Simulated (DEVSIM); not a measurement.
Structure: Schottky contact on p-type In0.49Ga0.51P, at 300 K.

```
layer (left to right)       material  thickness (μm)  Na (cm⁻³)  τn (s)  τp (s)
---------------------  -------------  --------------  ---------  ------  ------
1                      In0.49Ga0.51P            3.80     5.9e15  4.8e-9  4.8e-9
2                      In0.49Ga0.51P            30.0     1.4e18  4.8e-9  4.8e-9
```

Left contact: Schottky, work function 4.8 eV, emission velocity 2.8e6 cm/s. Right contact: ohmic. Voltage is applied to the left contact. Recombination: SRH at mid-gap, radiative, Auger. Mobility is constant in doping. Where it depends on doping, it is μmin + (μ − μmin)/(1 + (N/Nref)^α).

The device is made up for the run: typed textbook-type constants, with dimensions and the other settings drawn at random. Values at 300 K. The table also holds parameters that only a changed run uses.

| parameter | In0.49Ga0.51P |
|---|---|
| gap (eV) | 1.89 |
| affinity (eV) | 4 |
| permittivity | 11.8 |
| Nc (cm⁻³) | 9e17 |
| Nv (cm⁻³) | 1.3e19 |
| μn (cm²/Vs) | 1500 |
| μp (cm²/Vs) | 80 |
| μn,min | 400 |
| μp,min | 15 |
| Nref,n | 2e16 |
| Nref,p | 1.5e17 |
| αn | 0.7 |
| αp | 0.8 |
| B (cm³/s) | 1e-10 |
| Cn (cm⁶/s) | 3e-30 |
| Cp (cm⁶/s) | 3e-30 |

DEVSIM, 1D drift-diffusion, Boltzmann statistics, complete ionisation; no tunnelling, impact ionisation, image-force lowering or self-heating. Metal contacts follow the ideal Schottky-Mott rule: no Fermi-level pinning, no interface dipoles.

Base results: dark forward voltage at 1 A/cm² (V) 0.726; potential step across the device at zero bias (V) 1.032; dark forward voltage at 100 A/cm² (V) 1.360.

### Question
What follows from this one change: metal work function 4.8 → 4.6 eV?

### Answer
dark forward voltage at 1 A/cm² 0.726 → 0.926 V; potential step across the device at zero bias 1.032 → 1.232 V; dark forward voltage at 100 A/cm² 1.360 → 1.560 V.

### Question
What follows from this one change: metal work function 4.8 → 4.95 eV?

### Answer
dark forward voltage at 1 A/cm² 0.726 → 0.576 V; potential step across the device at zero bias 1.032 → 0.882 V; dark forward voltage at 100 A/cm² 1.360 → 1.210 V.

### Question
What follows from this one change: thickness of layer 1 3.8 → 0.76 μm?

### Answer
dark forward voltage at 1 A/cm² 0.726 → 0.721 V; potential step across the device at zero bias little changed (1.032 V); dark forward voltage at 100 A/cm² 1.360 → 0.958 V.

### Question
What follows from this one change: doping-dependent mobility in place of the constant one?

### Answer
dark forward voltage at 1 A/cm² little changed (0.728 V); potential step across the device at zero bias little changed (1.032 V); dark forward voltage at 100 A/cm² 1.360 → 1.429 V.
